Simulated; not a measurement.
Rock salt is a high-pressure phase of GaN; at ambient pressure the stable phase is wurtzite.

Evanescent states of GaN (Fm-3m, rock salt, 8 atoms a cell, 9.5 Å³ an atom, -3 GPa at this level) along a face diagonal of the conventional cubic cell

These are r2SCAN (plane waves, PAW) values and carry that method's errors.

No gap correction and no spin-orbit coupling; mid-gap is the computed energy nearest the middle.

Energies count from the valence-band top; κ is the least over a 10×4 mesh across the current.

```json
[
 {"E (eV)": "0.04", "κ (1/Å)": "0.027", "where": "Γ"},
 {"E (eV)": "0.10", "κ (1/Å)": "0.088", "where": "off Γ"},
 {"E (eV)": "0.17", "κ (1/Å)": "0.112", "where": "off Γ"},
 {"E (eV)": "0.24", "κ (1/Å)": "0.131", "where": "off Γ"},
 {"E (eV)": "0.32", "κ (1/Å)": "?", "where": "off Γ"},
 {"E (eV)": "0.39", "κ (1/Å)": "?", "where": "off Γ"},
 {"E (eV)": "0.46", "κ (1/Å)": "?", "where": "Γ"},
 {"E (eV)": "0.53", "κ (1/Å)": "?", "where": "Γ"},
 {"E (eV)": "0.59", "κ (1/Å)": "?", "where": "Γ"},
 {"E (eV)": "0.67", "κ (1/Å)": "?", "where": "Γ"},
 {"E (eV)": "0.73", "κ (1/Å)": "?", "where": "Γ"},
 {"E (eV)": "0.81", "κ (1/Å)": "?", "where": "Γ"},
 {"E (eV)": "0.88", "κ (1/Å)": "0.104", "where": "Γ"},
 {"E (eV)": "0.94", "κ (1/Å)": "0.088", "where": "Γ"},
 {"E (eV)": "1.01", "κ (1/Å)": "0.068", "where": "Γ"},
 {"E (eV)": "1.08", "κ (1/Å)": "0.035", "where": "Γ"}
]
```

Task: Some entries are withheld; supply them.

Result: 
- 0.32, κ (1/Å): 0.147
- 0.39, κ (1/Å): 0.160
- 0.46, κ (1/Å): 0.163
- 0.53, κ (1/Å): 0.156
- 0.59, κ (1/Å): 0.148
- 0.67, κ (1/Å): 0.139
- 0.73, κ (1/Å): 0.129
- 0.81, κ (1/Å): 0.118
